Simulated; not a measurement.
A structure of TiSe2 on TiSe2 (TiSe2 octahedral (1T); facing atoms over hollows or bridges) off equilibrium:

```xyz
6
Lattice="3.4830 0.0000 0.0000 -1.7415 3.0163 0.0000 0.0000 0.0000 27.3000" Properties=species:S:1:pos:R:3 pbc="T T T"
Se     1.7415     1.0054     9.0000
Ti     0.0000     0.0000    10.5500
Se     0.0000     2.0109    12.1000
Se     0.0000     0.0000    15.2000
Ti     0.0000     2.0109    16.7500
Se     1.7415     1.0054    18.3000
```

Level of theory: PBE (plane waves to 420 eV, PAW). Scalar-relativistic, without spin–orbit coupling; the runs are not spin-polarised. Its k-point mesh 15×15×1, Fermi–Dirac width 0.05 eV. A dipole correction is on.

### Question
What forces act on the atoms (eV/Å, in the order given)?

### Answer
```csv
atom,Fx,Fy,Fz
Se1,0.000,0.000,-0.280
Ti2,0.000,0.000,0.008
Se3,0.000,0.000,0.099
Se4,0.000,0.000,-0.099
Ti5,0.000,0.000,-0.008
Se6,0.000,0.000,0.280
```
